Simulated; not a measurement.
## Hypothetical P6_422 GaN: carrier doping

Consider GaN (space group P6_422, No. 181; a = 3.1251 Å, c = 7.3587 Å; a hypothetical phase, not in the database extracts checked).

Carriers are added at fixed cell with a uniform background; the Fermi–Dirac width is that of 300 K.

Calculations: Kohn–Sham DFT with the PBEsol functional, run with PAW and 420 eV plane waves, spin-orbit coupling left out. All runs are without spin polarisation, so any magnetism of the holes is not covered.

Notes on the quantities. Fermi level from band edge: Fermi level relative to the doped band's edge (positive inside the band; to 0.05 eV).

```csv
hole density (10^21 cm⁻³),Fermi level from band edge (eV)
2,0.20
3,?
10,0.50
20,0.70
```

**Question.** Fit E_F = C n^s, fitted as a line in log–log form (a parabolic band gives s = 2/3) to the rows shown and predict the withheld row.

**Answer.** Least squares on the printed values gives C = 0.14 eV, s = 0.55 (largest residual 0.01 eV); this predicts 0.25 eV, and the run gives 0.25 eV, in agreement.

Charged cell with a jellium background: band edges are those of the host's band count, energies are not comparable with the neutral cell, and many-body gap narrowing is missing. Stability against distortions was not tested. The base started in P3_121 and relaxed to P6_422 at this level.
